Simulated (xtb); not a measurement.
xtb 6.7.1, GFN1-xTB: Ga(Cps) anion (Cc1c(C)c(C)[c-](C)c1C.[Ga+]), charge -1, multiplicity 2, 26 atoms. The geometry is a generated start, not checked to be a minimum at this level.

```
Quantity                                                                                                       Result
------------------------  -------------------------------------------------------------------------------------------
method                                                                                                       GFN1-xTB
--acc                                                                                                     1 (default)
--etemp (K)                                                                                             300 (default)
detailed input (--input)  none: ANC optimiser, Lindh (1995) Hessian, microcycle=20, maxdispl=1.0, hlow=0.01 (default)
basis functions                                                                                                    80
valence electrons                                                                                                  59
```

```xyz
26

Ga    -1.0882    -0.2587     1.9177
C      2.1477     1.0886     1.2141
C      0.9158     0.4724     0.6189
C     -0.2009     1.1825     0.1116
C     -0.3360     2.6760     0.1139
C     -1.0688     0.2478    -0.5030
C     -2.2948     0.5471    -1.3107
C     -0.4929    -1.0416    -0.3652
C     -1.0353    -2.2821    -1.0075
C      0.7345    -0.9014     0.3282
C      1.7468    -1.9753     0.5915
H      2.0723     1.1885     2.3016
H      2.3119     2.0807     0.7973
H      3.0195     0.4762     0.9931
H     -1.3658     2.9752    -0.0744
H      0.2926     3.1234    -0.6602
H     -0.0296     3.0898     1.0770
H     -2.0731     0.4822    -2.3778
H     -3.0918    -0.1679    -1.0937
H     -2.6663     1.5488    -1.1044
H     -0.8923    -2.2443    -2.0903
H     -2.1071    -2.3846    -0.8185
H     -0.5335    -3.1716    -0.6312
H      1.2918    -2.9630     0.5360
H      2.1909    -1.8567     1.5822
H      2.5523    -1.9322    -0.1462
```

Charge -1 and multiplicity 2 are set for this test and not shown to be the ground state. GFN-xTB has no spin term: --uhf 1 sets the occupations alone.

The structure is relaxed from this start with --opt LEVEL for the levels crude, sloppy, loose, lax, normal, tight, vtight, extreme, once each. Up to the end of the extreme run atoms move by at most 0.85 Å along an axis.

Q: What is the loosest level that ends within 5 meV of the extreme run, and how many cycles does it take?

A: normal: 38 cycles against 59, ending 0.60 meV above.

| level | cycles | energy above the extreme run (meV) | gradient norm (eV/Å) |
|---|---|---|---|
| crude | 13 | 44 | 0.49 |
| sloppy | 18 | 13 | 0.20 |
| loose | 19 | 12 | 0.14 |
| lax | 21 | 11 | 0.11 |
| normal | 38 | 0.60 | 0.045 |
| tight | 45 | 0.089 | 0.0099 |
| vtight | 56 | under 0.01 | 0.0027 |
| extreme | 59 | — | 0.00085 |
